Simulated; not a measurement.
Consider BaTiO3 (space group Amm2, No. 38).

```
CELL_PARAMETERS angstrom
      3.97086     0.00000     0.00000
      0.00000     2.89202     2.91784
      0.00000    -2.89202     2.91784
ATOMIC_POSITIONS crystal
  Ba 0.00000 0.00848 0.00848
  Ti 0.50000 0.52477 0.52477
  O  0.50000 0.97290 0.48993
  O  0.50000 0.48993 0.97290
  O  0.00000 0.48382 0.48382
```

Cartesian axes are those of the cell as printed.

Level of theory: PBE, PAW, cutoff 420 eV, without spin-orbit coupling, earlier PAW set.

For the base:

| Quantity | Result |
|---|---|
| Pressure | 0.01 GPa |
| Shortest interatomic distance | 1.845 Å |

It is then changed as follows: the cell is compressed by 2.56 % along x with no lateral relaxation; the atoms relax in the strained cell.

**Question.** Predict the new pressure, largest internal atomic displacement and shortest interatomic distance.

**Answer.** The pressure (mean of the normal stresses, compression positive) grows by 4.16 GPa (0.01 GPa → 4.17 GPa); the largest internal atomic displacement comes out as 0.022 Å; the shortest interatomic distance grows by 0.003 Å to 1.848 Å.

Whether these cells are dynamically stable was not tested. All final runs are without spin polarisation. This is not the structure that BaTiO3 has at room temperature and ambient pressure.
